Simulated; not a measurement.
Output of a run (abridged):

```
WARN basis.ecutwfc = 420 eV, the default
WARN dft: RAYON_NUM_THREADS=1 ignored (pool sized by the plan → 1); use --threads N
Pseudopotentials: kind: paw
Pseudopotential: Al, paw, valence charge 3
Pseudopotential: As, paw, valence charge 15
Crystal: 8 atoms, lattice volume = 336.593 Å³
Basis set: ecut = 420 eV, 6571 PW (Γ), exchange–correlation on 60×80×270 points (8 copies of the dense FFT grid, shifted against one another)
Bands: 44, of which v1, the nominal top of the filled ones, is band 36 counted from 1 (35 counted from 0)
Symmetry: 4 space group operations
Space group: Pmm2 (ITA 25), of the structure as read, at distance tolerance 7.0e-5 Å
k-points: 16 of 36
PAW frozen core: Al, regenerated for the run's functional, and the local potential with it
PAW frozen core: As, regenerated for the run's functional, and the local potential with it
Initial density: superposition of atomic densities (neutral atoms: chi_scale 0, normalization atom)
Initial wavefunctions: pseudopotential atomic-orbital guess
Eigensolver: davidson
Functional: x = pbesol(κ = 0.804, μ = 0.12345679012345678), c = pbesol(β = 0.046)
SCF iter   1: F=—  HF=-21351.290995 eV  |F-HF|=—  |Δ(HF+E_count)|=         —  Δρ=2.94e-2  dr2=2.50e1  ethr=3.10e-3  p=0.002 e·Å  D=1.23e-3 V/Å  ΔV_dip=-0.02 eV  dr2_dipole=2.59e1  V_vac-E_F(+/−)=5.72/5.76 eV  ⟨swp⟩=7.5  Hψ=2995  notcnv=0
all-band conjugate gradients solve this SCF's bands
efield: sawtooth ramp at fractional position 0.9500 (placed from the atoms, in the widest stretch of the axis that holds none …
preconditioner: auto → LDOS
SCF iter   2: F=—  HF=-21350.287641 eV  |F-HF|=—  |Δ(HF+E_count)|=    1.00e0  Δρ=1.70e-2  dr2=1.80e1  ethr=3.10e-3  p=0.145 e·Å  D=7.77e-2 V/Å  ΔV_dip=-1.55 eV  dr2_dipole=1.62e1  V_vac-E_F(+/−)=4.73/6.28 eV  ⟨swp⟩=4.0  Hψ=1359  notcnv=0
SCF iter   3: F=—  HF=-21349.607960 eV  |F-HF|=—  |Δ(HF+E_count)|=   6.80e-1  Δρ=5.54e-3  dr2=1.36e0  ethr=3.10e-3  p=0.110 e·Å  D=5.89e-2 V/Å  ΔV_dip=-1.17 eV  dr2_dipole=1.28e0  V_vac-E_F(+/−)=4.81/5.99 eV  ⟨swp⟩=3.1  Hψ=1213  notcnv=0
SCF iter   4: F=—  HF=-21349.541945 eV  |F-HF|=—  |Δ(HF+E_count)|=   6.60e-2  Δρ=1.82e-3  dr2=8.96e-2  ethr=1.89e-3  p=0.122 e·Å  D=6.58e-2 V/Å  ΔV_dip=-1.31 eV  dr2_dipole=6.30e-2  V_vac-E_F(+/−)=4.71/6.02 eV  ⟨swp⟩=2.5  Hψ=876  notcnv=0  defer=1
SCF iter   5: F=—  HF=-21349.532953 eV  |F-HF|=—  |Δ(HF+E_count)|=   8.99e-3  Δρ=8.33e-4  dr2=2.14e-2  ethr=1.24e-4  p=0.129 e·Å  D=6.96e-2 V/Å  ΔV_dip=-1.39 eV  dr2_dipole=8.84e-3  V_vac-E_F(+/−)=4.62/6.01 eV  ⟨swp⟩=2.0  Hψ=837  notcnv=0  defer=3
SCF iter   6: F=—  HF=-21349.531544 eV  |F-HF|=—  |Δ(HF+E_count)|=   1.41e-3  Δρ=4.14e-4  dr2=4.75e-3  ethr=2.97e-5  p=0.130 e·Å  D=6.96e-2 V/Å  ΔV_dip=-1.39 eV  dr2_dipole=1.02e-3  V_vac-E_F(+/−)=4.61/6.00 eV  ⟨swp⟩=1.2  Hψ=704  notcnv=0  defer=3
SCF iter   7: F=—  HF=-21349.530930 eV  |F-HF|=—  |Δ(HF+E_count)|=   6.14e-4  Δρ=1.27e-4  dr2=3.03e-4  ethr=6.60e-6  p=0.130 e·Å  D=6.99e-2 V/Å  ΔV_dip=-1.39 eV  dr2_dipole=1.82e-4  V_vac-E_F(+/−)=4.59/5.99 eV  ⟨swp⟩=2.1  Hψ=869  notcnv=0  defer=3
SCF iter   8: F=—  HF=-21349.530923 eV  |F-HF|=—  |Δ(HF+E_count)|=   7.55e-6  Δρ=5.47e-5  dr2=6.38e-5  ethr=4.21e-7  p=0.130 e·Å  D=7.00e-2 V/Å  ΔV_dip=-1.39 eV  dr2_dipole=5.85e-5  V_vac-E_F(+/−)=4.59/5.99 eV  ⟨swp⟩=2.1  Hψ=958  notcnv=0  defer=3
SCF iter   9: F=—  HF=-21349.530911 eV  |F-HF|=—  |Δ(HF+E_count)|=   1.20e-5  Δρ=1.54e-5  dr2=1.86e-6  ethr=8.87e-8  p=0.130 e·Å  D=7.00e-2 V/Å  ΔV_dip=-1.40 eV  dr2_dipole=7.49e-7  V_vac-E_F(+/−)=4.59/6.00 eV  ⟨swp⟩=2.5  Hψ=1233  notcnv=0  defer=3
SCF iter  10: F=—  HF=-21349.530911 eV  |F-HF|=—  |Δ(HF+E_count)|=   2.57e-7  Δρ=6.19e-6  dr2=4.33e-7  ethr=2.58e-9  p=0.130 e·Å  D=7.00e-2 V/Å  ΔV_dip=-1.39 eV  dr2_dipole=3.12e-7  V_vac-E_F(+/−)=4.59/6.00 eV  ⟨swp⟩=2.0  Hψ=1290  notcnv=0  defer=3
SCF iter  11: F=—  HF=-21349.530911 eV  |F-HF|=—  |Δ(HF+E_count)|=   1.48e-7  Δρ=2.71e-6  dr2=1.29e-7  ethr=6.01e-10  p=0.130 e·Å  D=6.99e-2 V/Å  ΔV_dip=-1.39 eV  dr2_dipole=6.31e-8  V_vac-E_F(+/−)=4.59/6.00 eV  ⟨swp⟩=2.0  Hψ=872  notcnv=0  defer=3
SCF iter  12: F=-21349.530911 eV  HF=-21349.530911 eV  |F-HF|=3.14e-8  |Δ(HF+E_count)|=   2.01e-8  Δρ=1.20e-6  dr2=3.04e-8  ethr=1.39e-10  p=0.130 e·Å  D=6.99e-2 V/Å  ΔV_dip=-1.39 eV  dr2_dipole=1.19e-8  V_vac-E_F(+/−)=4.60/6.00 eV  ⟨swp⟩=9.8  [...]
WARN: efield: at this solve's end the planar-averaged density reaches 5.72e-4 e/Å³ inside the ramp window [0.8998, 0.1002] (bound 1e-5 e/Å³) …
SCF 1 converged in 12 iterations: F = -21349.530911 eV  dr2 = 3.04e-8
SCF converged after 12 iterations
Free energy (F): -21349.530911 eV
Harris-Foulkes:  -21349.530911 eV  (|F-HF|=3.14e-8)
Internal energy: -21349.362631 eV  (E = F + TS)
E sigma→0 (E₀):  -21349.446771 eV
Entropy (-TS):   -0.168280 eV (-21.035 meV/atom)
Fermi energy:    1.059334 eV
Dipole field:    D = 0.070046 V/Å  (p = 0.130295 e·Å, saw-weighted, corrected)
Work function:   Φ+ = withheld (plateau slope 5.1e-2 eV/Å)   Φ− = withheld (plateau slope 1.4e-2 eV/Å)
Levels:          The Fermi level and band energies are counted from a zero that moves with the ramp; work functions are not
Vacuum region:   at the solve's end the planar-averaged density reaches 5.72e-4 e/Å³ inside the ramp window [0.8998, 0.1002] (bound 1e-5 e/Å³)
--- Per-component energies (eV) ---
  E_band       = -1464.579305
  E_kinetic    = 470.490196
  E_local      = -27379.633691  (includes V_loc(G=0)·N_el)
  E_nonlocal   = -1527.313331
  E_hartree    = 13919.381440
  E_xc         = -421.581169
  E_vxc        = -401.859480  (∫ρ·V_xc dr)
  E_paw        = -9711.479117  (= ΣΔE_a)
  E_vpaw       = -467.416430  (= ΣTr[D̂ρ^β])
  E_aug_tail   = -0.000031  (compensation charges beyond the density's cutoff)
  E_efield     = 0.004563  (sawtooth field / dipole correction)
  E_vefield    = 2.394625  (∫n·V_field dr)
  E_ewald      = 3296.826232
  E_core_change = 3.942277  (= ΣΔE_core)
  E_smearing   = -0.168280  (= −TS)
  E_closure    = -0.000000  (closes the sum)
  Σ components = -21349.530911   (vs F -21349.530911, Δ=0.00e0)
--- Forces (eV/Å), atoms counted from 1 ---
  atom   1  Al     0.00000000     0.00000000    -0.30639444
  atom   2  Al     0.00000000     0.00000000    -0.30218369
  atom   3  Al     0.00000000     0.00000000     0.04009572
  atom   4  Al     0.00000000     0.00000000    -0.33475004
  atom   5  As     0.00000000     0.00000000     0.35027151
  atom   6  As     0.00000000     0.00000000     0.36122910
  atom   7  As     0.00000000     0.00000000     0.25492381
  atom   8  As     0.00000000     0.00000000    -0.06357998
  max |Σ_I F_I| component: 3.88e-4 eV/Å
--- Band table (eV; the first three rows and the last of 16) ---
  k-point 0: bands = ["-34.1833", "-34.1782", "-34.1725", "-34.1588", "-34.1501", "-33.8940", "-33.8925", "-33.8846", "-33.8792", "-33.8791", "-33.5798", "-33.5754", "-33.5736", "-33.5645", "-33.5565", "-33.5410", "-33.4917", "-33.4906", "-33.3562", [...]
  k-point 1: bands = ["-34.1834", "-34.1780", "-34.1725", "-34.1586", "-34.1501", "-33.8940", "-33.8924", "-33.8847", "-33.8792", "-33.8789", "-33.5798", "-33.5754", "-33.5736", "-33.5643", "-33.5566", "-33.5408", "-33.4917", "-33.4907", "-33.3562", [...]
  k-point 2: bands = ["-34.1835", "-34.1777", "-34.1725", "-34.1584", "-34.1503", "-33.8940", "-33.8922", "-33.8848", "-33.8793", "-33.8785", "-33.5798", "-33.5754", "-33.5738", "-33.5638", "-33.5567", "-33.5405", "-33.4918", "-33.4907", "-33.3562", [...]
  k-point 15: bands = ["-34.1833", "-34.1781", "-34.1728", "-34.1578", "-34.1503", "-33.8943", "-33.8914", "-33.8846", "-33.8794", "-33.8791", "-33.5801", "-33.5747", "-33.5735", "-33.5642", "-33.5568", "-33.5407", "-33.4917", "-33.4908", [...]
```

The structure:

```xyz
8
Lattice="4.1093 0.0000 0.0000 -4.1093 4.1093 0.0000 0.0000 0.0000 19.9327" Properties=species:S:1:pos:R:3 pbc="T T T"
Al     0.0000     0.0000     9.2569
Al    -2.0547     2.0547     6.4190
Al     0.0000     0.0000    14.9327
Al    -2.0547     2.0547    12.0948
As     0.0000     2.0547     5.0000
As     2.0547     0.0000     7.8379
As     0.0000     2.0547    10.6758
As     2.0547     0.0000    13.5137
```

Write an input that gives this output.

Other spellings and defaults could give the same log, and not every line can be read from it. The input that was run (DFT, PBEsol, plane waves, PAW files made with PBE):

Input:
```yaml
crystal:
  lattice:
    - [4.10931700, 0.00000000, 0.00000000]
    - [-4.10931700, 4.10931700, 0.00000000]
    - [0.00000000, 0.00000000, 19.93270000]
  atoms:
    - { symbol: Al, position: [0.00000000, 0.00000000, 0.46440800] }
    - { symbol: Al, position: [0.00000000, 0.50000000, 0.32203400] }
    - { symbol: Al, position: [0.00000000, 0.00000000, 0.74915600] }
    - { symbol: Al, position: [0.00000000, 0.50000000, 0.60678200] }
    - { symbol: As, position: [0.50000000, 0.50000000, 0.25084400] }
    - { symbol: As, position: [0.50000000, 0.00000000, 0.39321800] }
    - { symbol: As, position: [0.50000000, 0.50000000, 0.53559200] }
    - { symbol: As, position: [0.50000000, 0.00000000, 0.67796600] }
kpoints:
  mp_grid: { grid: [6, 6, 1] }
hamiltonian:
  xc: pbesol
  pseudopotentials: { paw: { folder: ./paw }, kind: paw }
efield:
  axis: 3
  dipole_correction: true
scf:
  occupations: { method: fermi_dirac, width: 0.1 eV }
output:
  forces: true
  eigenvalues: true
```

The starting cell comes from a database of computed structures (which also holds hypothetical and non-ambient phases and stackings), without a prior relaxation at this level. The slab is cut from that crystal, and its faces are unrelaxed. Its lattice was rescaled in the plane by a random factor within 2.5 % of one. Spin polarisation is off, though cut faces can carry moments; the slab shows no gap.

The program is a code for electronic structure.
